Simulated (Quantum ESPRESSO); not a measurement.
σxx against uniaxial strain in bcc Mo (space group 229): C11 (Quantum ESPRESSO, PBE)

```xyz
1
Lattice="-1.5560 1.5797 1.5797 1.5560 -1.5797 1.5797 1.5560 1.5797 -1.5797" Properties=species:S:1:pos:R:3 pbc="T T T"
Mo     0.0000     0.0000     0.0000
```

Method: PBE, GBRV 1.5 ultrasoft (PBE) pseudopotentials (plane waves; Quantum ESPRESSO). Settings: ecutwfc = 52 Ry; ecutrho = 416 Ry; occupations = smearing; smearing = fd; degauss = 0.0036749 Ry; potentials = {Mo: mo_pbe_v1.uspp.F.UPF}; K_POINTS = automatic 38 38 38 0 0 0; conv_thr = 1e-10 Ry; mixing_beta = 0.3. The cell above is the first row's. The rows stretch one cube axis (x) by the strain ε and hold the other two. Stress is positive in tension. In all rows the k mesh is held.

| ε (%) | σxx (GPa) |
|---|---|
| -1.5 | ? |
| -1.0 | -4.60 |
| -0.5 | -2.16 |
| 0.0 | 0.20 |
| 0.5 | 2.49 |
| 1.0 | 4.70 |
| 1.5 | 6.84 |
| 2.0 | 8.91 |

### Question
Fit σxx against ε with a parabola, and predict the withheld value at ε = -1.5.

### Answer
Least squares gives σxx = 0.200 + 4.6502·ε - 0.1481·ε². Residuals (row less fit): -0.002, 0.002, 0.000, 0.002, -0.002, -0.002, 0.002; standard error 0.002 (degrees of freedom: 4). The slope at ε = 0, 4.6502 GPa per cent, gives C11 ≈ 100 × 4.6502 = 465 GPa, for the static lattice. At the withheld row, σxx = 0.200 + 4.6502 × (-1.5) - 0.1481 × (-1.5)² = -7.109 GPa. The calculation gives -7.12 GPa, 0.011 GPa below the prediction (0.1 % of the range of σxx in the table). The row lies outside the fitted rows, so this is an extrapolation.

Carrying the step between the two nearest rows on in a straight line would have given -7.04, off by 0.08; series whose last step already gives the withheld value aren't shown. The reference cell has the volume at which an earlier scan in this program and functional put its minimum by a fit. The unstrained cell stands at a pressure of -0.20 GPa, and the constants belong to that pressure. Spin polarisation is off. Without a gap such slopes are sensitive to mesh and smearing. Cutoffs and mesh are single choices, not tested for convergence of this quantity. Series with a scatter that would blur these digits, or in which a gap closes, are not shown. Strain series were run only where this level's volume lies within 10 % of a first guess from the measured size.
